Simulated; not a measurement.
Starting structure for a constructed model of the (100) surface of rock-salt TaC, a layer of Ti, one atom over each Ta (bottom of the slab: a bare face, its two planes held).

```yaml
crystal:
  lattice:
    - [3.16473, 0.00000, 0.00000]
    - [0.00000, 3.16473, 0.00000]
    - [0.00000, 0.00000, 31.00000]
  atoms:
    - { symbol: C, position: [0.00000, 0.00000, 0.26437] }
    - { symbol: Ta, position: [0.50000, 0.50000, 0.26437] }
    - { symbol: C, position: [0.50000, 0.50000, 0.33656] }
    - { symbol: Ta, position: [0.00000, 0.00000, 0.33656] }
    - { symbol: C, position: [0.00000, 0.00000, 0.40875] }
    - { symbol: Ta, position: [0.50000, 0.50000, 0.40875] }
    - { symbol: C, position: [0.50000, 0.50000, 0.48093] }
    - { symbol: Ta, position: [0.00000, 0.00000, 0.48093] }
    - { symbol: C, position: [0.00000, 0.00000, 0.55312] }
    - { symbol: Ta, position: [0.50000, 0.50000, 0.55312] }
    - { symbol: C, position: [0.50000, 0.50000, 0.62531] }
    - { symbol: Ta, position: [0.00000, 0.00000, 0.62531] }
    - { symbol: Ti, position: [0.00000, 0.00000, 0.73563] }
```

The numbers are results of PBE (plane waves to 420 eV, PAW), not measurements.

Model: 13-atom slab, 14.6 Å thick at the start, 12x12x1 mesh, Fermi-Dirac 0.1 eV, dipole correction, 4 atoms held, the rest relaxed; held to the start's symmetry, so lower structures may exist; no spin, no spin-orbit, no U. Held atoms (counted from 1): 1, 2, 3, 4.

**Question.** Which atoms move most when this structure relaxes, how far, and what energy is gained?

**Answer.** the energy falls by 0.30 eV. In PBE it lies 2.36 eV a 1x1 cell over the lowest computed structure of the same composition (a layer of Ti, one atom over each C). Moves over a fifth of the largest (Å, atoms counted from 1):

```json
[
 {"atom": "Ti13", "Δx": "0.00", "Δy": "0.00", "Δz": "-0.67"}
]
```

Path of the relaxation:

```json
[
 {"step": "1", "E − E_final (eV)": "0.296", "largest force component (eV/Å)": "0.968"},
 {"step": "2", "E − E_final (eV)": "0.130", "largest force component (eV/Å)": "0.412"},
 {"step": "3", "E − E_final (eV)": "0.050", "largest force component (eV/Å)": "0.289"},
 {"step": "4", "E − E_final (eV)": "0.007", "largest force component (eV/Å)": "0.105"},
 {"step": "5", "E − E_final (eV)": "0.002", "largest force component (eV/Å)": "0.062"},
 {"step": "6", "E − E_final (eV)": "0.000", "largest force component (eV/Å)": "0.025"},
 {"step": "7", "E − E_final (eV)": "0.000", "largest force component (eV/Å)": "0.005"}
]
```
